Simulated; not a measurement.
```yaml
crystal:
  lattice:
    - [4.07074, 0.00000, 0.00000]
    - [0.00000, 4.07074, 0.00000]
    - [0.00000, 0.00000, 37.48763]
  atoms:
    - { symbol: La, position: [0.00000, 0.00000, 0.00168] }
    - { symbol: O, position: [0.50000, 0.50000, 0.99037] }
    - { symbol: Sc, position: [0.50000, 0.50000, 0.05181] }
    - { symbol: O, position: [0.50000, 0.00000, 0.04009] }
    - { symbol: O, position: [0.00000, 0.50000, 0.04009] }
    - { symbol: La, position: [0.00000, 0.00000, 0.11996] }
    - { symbol: O, position: [0.50000, 0.50000, 0.10474] }
    - { symbol: Sc, position: [0.50000, 0.50000, 0.16798] }
    - { symbol: O, position: [0.50000, 0.00000, 0.15733] }
    - { symbol: O, position: [0.00000, 0.50000, 0.15733] }
    - { symbol: La, position: [0.00000, 0.00000, 0.23636] }
    - { symbol: O, position: [0.50000, 0.50000, 0.22101] }
    - { symbol: Sc, position: [0.50000, 0.50000, 0.28435] }
    - { symbol: O, position: [0.50000, 0.00000, 0.27371] }
    - { symbol: O, position: [0.00000, 0.50000, 0.27371] }
    - { symbol: La, position: [0.00000, 0.00000, 0.35269] }
    - { symbol: O, position: [0.50000, 0.50000, 0.33737] }
    - { symbol: Sc, position: [0.50000, 0.50000, 0.40069] }
    - { symbol: O, position: [0.50000, 0.00000, 0.39004] }
    - { symbol: O, position: [0.00000, 0.50000, 0.39004] }
    - { symbol: La, position: [0.00000, 0.00000, 0.46868] }
    - { symbol: O, position: [0.50000, 0.50000, 0.45370] }
    - { symbol: Sc, position: [0.50000, 0.50000, 0.51575] }
    - { symbol: O, position: [0.50000, 0.00000, 0.50534] }
    - { symbol: O, position: [0.00000, 0.50000, 0.50534] }
    - { symbol: Na, position: [0.00000, 0.00000, 0.57923] }
    - { symbol: O, position: [0.50000, 0.50000, 0.57081] }
    - { symbol: Nb, position: [0.50000, 0.50000, 0.62172] }
    - { symbol: O, position: [0.50000, 0.00000, 0.62321] }
    - { symbol: O, position: [0.00000, 0.50000, 0.62321] }
    - { symbol: Na, position: [0.00000, 0.00000, 0.67706] }
    - { symbol: O, position: [0.50000, 0.50000, 0.67608] }
    - { symbol: Nb, position: [0.50000, 0.50000, 0.72759] }
    - { symbol: O, position: [0.50000, 0.00000, 0.72868] }
    - { symbol: O, position: [0.00000, 0.50000, 0.72868] }
    - { symbol: Na, position: [0.00000, 0.00000, 0.77941] }
    - { symbol: O, position: [0.50000, 0.50000, 0.78129] }
    - { symbol: Nb, position: [0.50000, 0.50000, 0.83316] }
    - { symbol: O, position: [0.50000, 0.00000, 0.83409] }
    - { symbol: O, position: [0.00000, 0.50000, 0.83409] }
    - { symbol: Na, position: [0.00000, 0.00000, 0.88162] }
    - { symbol: O, position: [0.50000, 0.50000, 0.88651] }
    - { symbol: Nb, position: [0.50000, 0.50000, 0.93930] }
    - { symbol: O, position: [0.50000, 0.00000, 0.94090] }
    - { symbol: O, position: [0.00000, 0.50000, 0.94090] }
```

The numbers are results of PBE (plane waves to 420 eV, PAW), not measurements. Spin–orbit coupling is left out; the runs are not spin-polarised. Its k-point mesh 9×9×1, Fermi–Dirac width 0.05 eV.

**Question.** This cell holds two materials in layers. Name them, give the strain of the one whose bulk is held on the other's in-plane lattice, and say whether band offsets can be read from this cell.

**Answer.** A (001) superlattice of 5 unit cells of LaScO3 and 4 of NaNbO3 (both in the cubic perovskite type), in-plane lattice that of LaScO3; the cell holds La5O27Sc5Na4Nb4 (LaScO3 and NaNbO3 held in this type, which need not be the stable form; untilted, as the cell's symmetry holds it, where a distortion can lie lower; ending in P4mm with a mean c/a of 1.02, so no longer cubic).
The strain of bulk NaNbO3 held on this lattice, in plane and along the normal comes out as +2.38 %, then -0.78 % and the band offsets is not given, since the middle of a layer isn't like its bulk (the averaged potential bends, or planes rumple or pair).
